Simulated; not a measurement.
The parent structure is Ag in the fcc (Cu type) structure (space group Fm-3m, No. 225; relaxed with 0.1 eV smearing).

```yaml
crystal:
  lattice:
    - [0.00000, 2.07416, 2.07416]
    - [2.07416, 0.00000, 2.07416]
    - [2.07416, 2.07416, 0.00000]
  atoms:
    - { symbol: Ag, position: [0.00000, 0.00000, 0.00000] }
```

Cartesian axes are those of the cell as printed.

The values are results of an electronic-structure code, PBE, PAW, cutoff 420 eV, scalar-relativistic without spin-orbit coupling, not measurements.

Before the change:

```
Property                         Value
-----------------------------  -------
Shortest interatomic distance  2.933 Å
```

Perturbation: biaxial strain −2.00 %, plane normal [001], relaxed out of plane (Cartesian); in-plane vectors clamped, the third vector and the atoms free.

**Question.** How does this affect the out-of-plane strain?

**Answer.** The out-of-plane strain amounts to +2.92 %.

**Question.** What does the calculation give for the shortest interatomic distance after the change?

**Answer.** The shortest interatomic distance decreases by 0.0587 Å (2.933 Å → 2.875 Å).

**Question.** What does the calculation give for the in-plane stress after the change?

**Answer.** The mean in-plane stress (compression positive) comes out as +1.7 GPa.

**Question.** What does the calculation give for the energy relative to the base after the change?

**Answer.** The energy increases by 3.6 meV/atom.

Stability against distortions was not tested.
